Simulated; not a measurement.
Functionals compared on a Ru slab with (0001) or (111) faces (7 atoms a cell, 7 planes), at the in-plane lattice given, in the program (plane waves, PAW). The structure was relaxed with PBE; the other rows are single points on it. Cutoff 420 eV (500 eV for r2SCAN).

End structure:

```xyz
7
Lattice="2.7078 0.0000 0.0000 1.3539 2.3450 0.0000 0.0000 0.0000 30.0000" Properties=species:S:1:pos:R:3 pbc="T T T"
Ru     0.0000     0.0000     8.0122
Ru     2.7078     1.5634    10.0853
Ru     0.0000     0.0000    12.2368
Ru     2.7078     1.5634    14.4021
Ru     0.0000     0.0000    16.5675
Ru     2.7078     1.5634    18.7190
Ru     0.0000     0.0000    20.7921
```

Slab: 7 atoms; k 12x12x1, smearing 0.1 eV, dipole-corrected; all atoms relaxed; symmetry of the start imposed; no spin, no spin-orbit, no U. These notes are the PBE run's.

| functional | work function of the top face (eV) | rough cost of the single point |
|---|---|---|
| PBE | 5.03 | – |
| r2SCAN | ___ | about 40 core-seconds (a rough figure) |

Problem. Fill in the missing entries.

Solution. 
- r2SCAN, work function of the top face (eV): 5.04

The program is a quantum-chemistry and plane-wave code.
